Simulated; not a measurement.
**Trends in Ru wires along [11-20]**

Levels: PBE (plane waves to 420 eV, PAW). Each body is periodic along its axis alone, with about 11 Å of vacuum beside it. Idealised models, cut from the bulk lattice. Each keeps the symmetry and period of its start, and lower forms weren't sought.

| atoms a period | period (Å) | width (Å) | energy over the bulk (meV/atom) | ideal conductance (e²/h) |
|---|---|---|---|---|
| 7 | 2.61 | 4.7 | 1559 | 12 |
| 9 | 2.64 | 6.1 | 1321 | – |
| 19 | 2.66 | 9.6 | 943 | – |
| 43 | 2.69 | 16.2 | 629 | – |

The energy over the bulk goes from 1559 to 629 meV/atom as the share of surface atoms falls. Spread over a cylinder 2.5 Å wider than the nuclei (energy × atoms / period / circumference), it is a surface energy of 3.0 J/m² for the thinnest wire and 2.7 J/m² for the thickest; edges and the choice of radius enter both.
